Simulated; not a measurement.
Starting geometry of a relaxation of a model of amorphous Si60O30, as a machine-learned potential (CHGNet) left it. It is a model cell: composition and starting density were chosen by hand, and all elements were melted together. Formal charges leave 180 electrons over.

```
CELL_PARAMETERS angstrom
     11.77519     0.00000     0.00000
      0.00000    11.77519     0.00000
      0.00000     0.00000    11.77519
ATOMIC_POSITIONS crystal
  Si 0.99948 0.53388 0.35924
  Si 0.97988 0.24504 0.32623
  Si 0.90257 0.70449 0.38814
  Si 0.77652 0.23146 0.25410
  Si 0.07134 0.21787 0.06359
  Si 0.88345 0.47513 0.65040
  Si 0.15288 0.28745 0.23553
  Si 0.28840 0.80487 0.75735
  Si 0.94594 0.31658 0.75758
  Si 0.17627 0.00378 0.33453
  Si 0.30607 0.06223 0.16298
  Si 0.27908 0.81747 0.08581
  Si 0.60472 0.25215 0.16078
  Si 0.47193 0.43476 0.56828
  Si 0.52735 0.02081 0.75730
  Si 0.98329 0.04549 0.35718
  Si 0.05360 0.61101 0.01164
  Si 0.26237 0.96127 0.62620
  Si 0.43584 0.39518 0.91002
  Si 0.76280 0.24819 0.81218
  Si 0.58019 0.76311 0.53810
  Si 0.59898 0.21519 0.61541
  Si 0.42859 0.15249 0.30715
  Si 0.71968 0.05567 0.82028
  Si 0.85992 0.40669 0.30142
  Si 0.70400 0.78098 0.69171
  Si 0.79132 0.33398 0.99361
  Si 0.44386 0.13180 0.96126
  Si 0.98196 0.35090 0.94858
  Si 0.61559 0.88091 0.16869
  Si 0.88305 0.97808 0.05968
  Si 0.16799 0.12949 0.56535
  Si 0.70177 0.94513 0.98355
  Si 0.42902 0.77094 0.88696
  Si 0.24979 0.18762 0.38915
  Si 0.75265 0.59391 0.74008
  Si 0.87995 0.17643 0.09339
  Si 0.98195 0.89723 0.67255
  Si 0.79497 0.95924 0.66470
  Si 0.74196 0.10905 0.52610
  Si 0.58303 0.07171 0.08084
  Si 0.63316 0.99565 0.40850
  Si 0.85992 0.93232 0.25697
  Si 0.63477 0.61279 0.13337
  Si 0.79714 0.53836 0.00987
  Si 0.81813 0.29931 0.46567
  Si 0.61833 0.80427 0.87112
  Si 0.14861 0.48723 0.23383
  Si 0.30886 0.67824 0.30234
  Si 0.56172 0.53420 0.72051
  Si 0.02774 0.76971 0.52763
  Si 0.19976 0.85223 0.46732
  Si 0.14696 0.09389 0.91718
  Si 0.24942 0.41624 0.71770
  Si 0.03400 0.57242 0.56456
  Si 0.13928 0.93282 0.79099
  Si 0.61414 0.54556 0.39306
  Si 0.97546 0.06270 0.55479
  Si 0.13314 0.25670 0.71048
  Si 0.13604 0.57891 0.74543
  O  0.71480 0.93899 0.30003
  O  0.31625 0.40848 0.84216
  O  0.19027 0.18849 0.82593
  O  0.42660 0.04566 0.85323
  O  0.13378 0.53650 0.09793
  O  0.50662 0.12167 0.66167
  O  0.80006 0.40786 0.55364
  O  0.33816 0.42676 0.60385
  O  0.46906 0.26048 0.91236
  O  0.53288 0.46182 0.83735
  O  0.77892 0.58617 0.88201
  O  0.49224 0.50213 0.44640
  O  0.52534 0.30792 0.54370
  O  0.66036 0.28600 0.72071
  O  0.24379 0.74841 0.20072
  O  0.07319 0.58339 0.87556
  O  0.26531 0.54688 0.29314
  O  0.63136 0.67635 0.43551
  O  0.60910 0.54217 0.25441
  O  0.37293 0.74311 0.01583
  O  0.22788 0.68102 0.73505
  O  0.34773 0.93195 0.13004
  O  0.32370 0.13212 0.03727
  O  0.89954 0.79882 0.28405
  O  0.27769 0.73657 0.42392
  O  0.92127 0.59118 0.05347
  O  0.52177 0.06212 0.35991
  O  0.58081 0.88896 0.47653
  O  0.66078 0.74852 0.16653
  O  0.49724 0.26375 0.25758
```

The numbers are results of PBE, scalar-relativistic without spin-orbit coupling (plane waves to 420 eV, PAW), not measurements. Sampling: the zone centre alone; Fermi-Dirac width 0.02 eV; no spin polarisation. The cell may change its shape at fixed volume.

Neighbours within Si-Si 2.60 Å, Si-O 2.00 Å, O-O 1.58 Å count as bonded. Two cations that share two anions don't count as bonded, nor two that share one unless they lie closer than Si-Si 2.38 Å.

Problem. What does the relaxation do?

Solution. The energy falls by 153 meV/atom in 51 steps, and the largest force component goes from 1.46 to 0.026 eV/Å. Self-consistency was reached. Stress components of up to 1.3 GPa stay. Mean coordination at one set of cut-offs (Si counts both Si and O neighbours): Si 3.70 to 3.75, O 2.00 to 2.03. A later run seeded with moments lost them.

Problem. Which 6 atoms move most, and how (Å, apart from the cell's own change and a common shift)?

Solution. 
```
atom     dx     dy     dz
----  -----  -----  -----
Si30  -1.54  -1.15   0.67
O82   -1.38  -0.52  -1.37
Si8    0.98  -0.31  -1.14
O89   -1.26  -0.41  -0.53
Si41  -1.13  -0.57   0.44
Si12  -0.59  -0.84  -0.76
```
